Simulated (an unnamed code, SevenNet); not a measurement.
ZrH2 (I4/mmm, No. 139): properties by level of theory

| level (code) | equilibrium lattice constant a (Å) | lattice parameter c (Å) |
|---|---|---|
| SevenNet-0 | 3.555 | 4.400 |
| LDA (unnamed code) | 3.496 | 4.307 |
| PBE-D3(BJ) (unnamed code) | 3.505 | 4.339 |
| PBE-D4 (unnamed code) | 3.513 | 4.377 |
| r²SCAN-D4 (unnamed code) | 3.514 | 4.418 |

Caveats: the relaxation could not lower the start's symmetry, so the cell can be a saddle point above a distorted one (SevenNet-0, LDA, PBE-D3(BJ), PBE-D4, r²SCAN-D4). The unnamed code's density-functional and Hartree–Fock values are scalar-relativistic unless marked +SOC, with PAW data made under PBE.

The unnamed code is a first-principles code.
